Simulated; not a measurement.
## Amorphous silicon oxynitride (Si₃₀N₃₄O₉)

The cell was made by melting and quenching with the CHGNet potential and then relaxed with DFT. O and N atoms were pushed apart under 1.9 Å during the dynamics, to hinder bonds among them. The hot cell started wider than the set density and was brought back towards it in steps. It is the lowest in DFT energy of 2 quenches. It is a model cell: composition and starting density were chosen by hand, and all elements were melted together. No dispersion term was used. Cycles of charging and discharging annealed it further.

Methods: PBE, scalar-relativistic without spin-orbit coupling; r2SCAN, scalar-relativistic without spin-orbit coupling; HSE06, scalar-relativistic without spin-orbit coupling. Geometry, pressure, stress and energy are those of the PBE run. Its sampling: a 2×2×2 Γ-centred mesh; Fermi-Dirac width 0.02 eV; no spin polarisation. Other functionals are single points at the zone centre (r2SCAN at 500 eV; exact exchange cut at the cell's faces), free to take moments where seeds were set. At PBE the levels at the filled edge of the gap are localised (band-tail or defect states), and the nearest spread-out levels lie 2.6 eV apart at the zone centre.

```json
{
  "number_of_atoms_in_the_cell": "73",
  "Density (held, not predicted)": "2.89 g/cm^3",
  "volume_per_atom": "11.50 Å^3",
  "Pressure on a 2×2×2 Γ-centred mesh": "-0.88 GPa",
  "Largest force and stress component on that mesh (the relaxation ran on the zone centre alone)": "0.08 eV/Å and 7.2 GPa",
  "Level gap on a 2×2×2 Γ-centred mesh (PBE)": "1.77 eV",
  "Level gap at the zone centre (PBE)": "1.75 eV",
  "Level gap at the zone centre (r2SCAN)": "2.13 eV",
  "Level gap at the zone centre (HSE06)": "2.99 eV"
}
```

Cut-offs for bonds: Si-Si 2.60 Å, Si-N 2.18 Å, Si-O 1.92 Å, N-N 1.70 Å, N-O 1.64 Å, O-O 1.58 Å. Two cations that share two anions don't count as bonded, nor two that share one unless they lie closer than Si-Si 2.38 Å.

```json
{
 "Mean coordination of Si by anions": "3.97 (1 with 3, 29 with 4)",
 "Mean coordination of N": "2.97 (2 with 2, 31 with 3, 1 with 4)",
 "Mean coordination of O": "2.00 (9 with 2)",
 "Mean Si-N bond": "1.763 Å (spread 0.068 Å, 101 counted)",
 "Mean Si-O bond": "1.663 Å (spread 0.023 Å, 18 counted)"
}
```

Its density started from a set value of 2.89 g/cm³. The quench (nominally 450 K/ps over its main leg) was far faster than any real one, so the model tends to hold more defects than a real film. Values belong to this one cell and scatter from quench to quench. The volume was held where the preparation left it, at a PBE pressure of -0.9 GPa (tension). Stress components on the final sampling reach 7.2 GPa. Cycles of charging lowered its energy after that relaxation.
